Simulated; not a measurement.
# WS2, response to strain

The reference is WS₂ in the 2H-MoS2 type structure (space group P6_3/mmc, No. 194; a = 3.1541 Å, c = 12.1373 Å; layered, stacked along the Cartesian z axis). Axes: x lies along a and z along c of the hexagonal cell.

Strains are applied to the cell and any free atomic positions relax; under biaxial strain the out-of-plane vector relaxes too.

All numbers come from PBE-D3(BJ) (PAW; 420 eV plane waves; without spin-orbit coupling).

Candidates:
(a) strain tensor (xx, yy, zz, yz, xz, xy) = (−0.44, −1.67, +2.01, −0.42, −0.42, −1.21) %
(b) uniaxial strain ε_xx = −1.42 %
(c) isotropic strain −0.59 %
(d) biaxial strain −2.80 %, plane normal [001], relaxed out of plane
(e) biaxial strain −4.91 %, plane normal [001], relaxed out of plane

For the base:

The band gap is 0.88 eV.

Problem. Order them by band gap, lowest first.

Solution. (c) isotropic strain −0.59 % (0.85 eV), (b) uniaxial strain ε_xx = −1.42 % (0.88 eV), (d) biaxial strain −2.80 %, plane normal [001], relaxed out of plane (0.95 eV), (a) strain tensor (xx, yy, zz, yz, xz, xy) = (−0.44, −1.67, +2.01, −0.42, −0.42, −1.21) % (0.99 eV), (e) biaxial strain −4.91 %, plane normal [001], relaxed out of plane (1.02 eV)

Spin-orbit coupling, missing from the scalar runs, can matter with W. Stability against distortions was not tested.
